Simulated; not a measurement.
SiO2 (model structure, started from the CdI2 type, P-3m1, No. 164, 3 atoms in the cell): properties by level of theory

| level (code) | lattice constant a (Å) | c axis length (Å) | enthalpy of formation (eV/atom) |
|---|---|---|---|
| PBE | ? | ? | -2.467 |
| PBEsol | 2.679 | ? | -2.624 |
| PBE-D3(BJ) | ? | 4.604 | -2.534 |

The structure is layered. PBE and PBEsol have no dispersion term and hold the layers together only weakly, so their c axis lengths are loosely determined and can depend on where the relaxation started and stopped.

**Question.** Some entries are withheld; supply them (the c axis lengths of PBE and PBEsol only roughly).

**Answer.** 
- PBE, lattice constant a (Å): 2.698
- PBE, c axis length (Å): 5.618
- PBEsol, c axis length (Å): 5.464
- PBE-D3(BJ), lattice constant a (Å): 2.686

The program's density-functional and Hartree–Fock values are scalar-relativistic unless marked +SOC, with PAW data made under PBE.

The computed numbers hold no vibrational or temperature effects.

A model structure was made by putting elements into a prototype or built by hand; it is no filed structure, need not be a known phase, and can be a saddle point held by its symmetry.
